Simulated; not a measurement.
The parent structure is PtSe$_{2}$ in the CdI2 type structure (space group P-3m1, No. 164; a = 3.739 Å, c = 4.635 Å; layered; relaxed with 0.1 eV smearing). Axes: x lies along a and z along c of the hexagonal cell.

Level of theory: DFT with PBEsol-D3(BJ), PAW potentials and a 420 eV plane-wave cutoff, without spin-orbit coupling.

Strains are applied to the cell and any free atomic positions relax.

One change was made to it. Results:

The energy grows by 1.3 meV/atom; the pressure (mean of the normal stresses, compression positive) goes from zero to 1.2 GPa.

Q: Which change produced these results?
(A) uniaxial strain ε_xx = +2.00 %
(B) uniaxial strain ε_xx = −0.50 %
(C) uniaxial strain ε_xx = −1.50 %
(D) uniaxial strain ε_xx = −1.00 %
(E) uniaxial strain ε_xx = +1.00 %

A: D, uniaxial strain ε_xx = −1.00 %. For comparison, the pressure in the other runs: uniaxial strain ε_xx = −0.50 % gives 0.6 GPa; uniaxial strain ε_xx = +2.00 % gives -2.2 GPa; uniaxial strain ε_xx = −1.50 % gives 1.8 GPa; uniaxial strain ε_xx = +1.00 % gives -1.1 GPa.

Whether these cells are dynamically stable was not tested. The final runs are not spin-polarised.
